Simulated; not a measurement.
## What holes 1.0×10^22 cm⁻³ does to BN

The parent structure is BN (space group P6_3/mmc, No. 194; a = 2.504 Å, c = 7.035 Å; layered, stacked along the Cartesian z axis).

It is then changed as follows: hole doping at 1.0×10^22 cm⁻³ (0.382 per cell), with a uniform compensating background at fixed cell and a 300 K Fermi–Dirac width.

Computed with PBEsol (PAW, no SOC). k-mesh 27×27×9 (Γ-centred); smearing 0.0259 eV (Fermi–Dirac).

```json
[
 {"quantity": "gap between the host's bands", "base": "4.25 eV", "changed": "4.63 eV", "shift": "+0.386 eV"},
 {"quantity": "gap character", "base": "indirect, k = (0.296, 1/3, 0) in the run's primitive reciprocal basis → M", "changed": "indirect, k = (0.296, 1/3, 0) in the run's primitive reciprocal basis → M", "shift": "–"},
 {"quantity": "Fermi level relative to the doped band's edge (positive inside the band; to 0.05 eV)", "base": "–", "changed": "+0.45 eV", "shift": "–"}
]
```

Final structure:

```
CELL_PARAMETERS angstrom
      2.50432     0.00000     0.00000
     -1.25216     2.16881     0.00000
      0.00000     0.00000     7.03541
ATOMIC_POSITIONS crystal
  B  0.66667 0.33333 0.75000
  B  0.33333 0.66667 0.25000
  N  0.66667 0.33333 0.25000
  N  0.33333 0.66667 0.75000
```
Cell charge +0.38212.

Cost of the whole job for the changed cell (relaxation, final SCF and bands): about 16 core-seconds (a rough figure).

Charged cell with a jellium background: band edges are those of the host's band count, energies are not comparable with the neutral cell, and many-body gap narrowing is missing. Whether these cells are dynamically stable was not tested. The base started in Pnma and relaxed to P6_3/mmc at this level. No dispersion term is included in the PBEsol runs.
